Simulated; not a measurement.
Structures of equal composition on the (0001) surface of wurtzite GaN (Ga plane on top): 2x2 Si adatom at H3; 2x2 Si adatom at T4. The slabs share one bottom face, and each structure is named by its start. These are constructed structures in small cells; real faces may alloy, dewet or reconstruct in larger ones, and not all known structures of the face are among them. Slabs of about 14 Å, Fermi-Dirac smearing of 0.025 eV. Bottom of the slabs: H caps. Relaxed from the named starts with such symmetry as they have, on meshes of like density; energies extrapolated to zero smearing; spin only where a row says so; no spin-orbit coupling, no U. Brackets mark spin-polarised runs, whose order is one that fits the cell. Where a second, spin-polarised start was run, the lower counts.

All values below come from r2SCAN, at the PBE geometry (plane waves to 500 eV, PAW).

Order them by energy per 1x1 cell (lowest first) at the level r2SCAN, at the PBE geometry.

2x2 Si adatom at H3 (0.000 eV [spin, 1.0 μB a cell], gap 0.77 eV on the mesh), 2x2 Si adatom at T4 (0.069 eV [spin, 0.9 μB a cell], no gap on the mesh)
